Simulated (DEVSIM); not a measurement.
Structure: Mo/Ta2O5/SiO2/n-Si capacitor, at 300 K.

Layer 1 from the left is Ta2O5, thickness (nm) 2.10. Layer 2 from the left is SiO2, thickness (nm) 0.920. Layer 3 from the left is Si, thickness (nm) 1000, Nd (cm⁻³) 3.3e17.

Metal gate on the left, work function 4.6 eV. Fixed charge at the semiconductor interface 0 cm⁻² (in units of +e); interface traps 1e11 cm⁻² eV⁻¹, uniform in energy, neutral level at 0.5 of the gap above the valence band.

The device is made up for the run: typed textbook-type constants, with dimensions and the other settings drawn at random. Values at 300 K.

Ta2O5: gap (eV) 4.4, affinity (eV) 3.3, permittivity 24. SiO2: gap (eV) 9, affinity (eV) 0.9, permittivity 3.9. Si: gap (eV) 1.124, affinity (eV) 4.05, permittivity 11.7, Nc (cm⁻³) 2.86e19, Nv (cm⁻³) 3.1e19.

Simulated with DEVSIM: 1D Poisson equation in equilibrium, Boltzmann statistics, complete ionisation; no quantum confinement or tunnelling. Metal contacts follow the ideal Schottky-Mott rule: no Fermi-level pinning, no interface dipoles.

What does the simulation give for the flat-band voltage, the threshold voltage (band bending 2φF), the minimum of the low-frequency capacitance?

flat-band voltage 0.44 V; threshold voltage (band bending 2φF) -0.57 V; minimum of the low-frequency capacitance 0.198 μF/cm².
